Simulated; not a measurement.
## The (11-20) surface of hcp Lu in its 1x1 cell, outermost plane spacing 1.75 Å in the ideal cut

These are PBE (plane waves to 420 eV, PAW) values and carry that method's errors.

Slab: 14 atoms, 10.5 Å thick at the start; k 7x6x1, smearing 0.1 eV, dipole-corrected; all atoms relaxed; start symmetry kept, larger cells not searched; no spin, no spin-orbit, no U.

* **surface energy (mean of both faces)**: 1.13 J/m²
* **surface energy before relaxation**: 1.17 J/m²
* **work function of the top face**: 3.07 eV
* **energy released by relaxation**: 0.14 eV
* **cost**: roughly 18 core-minutes
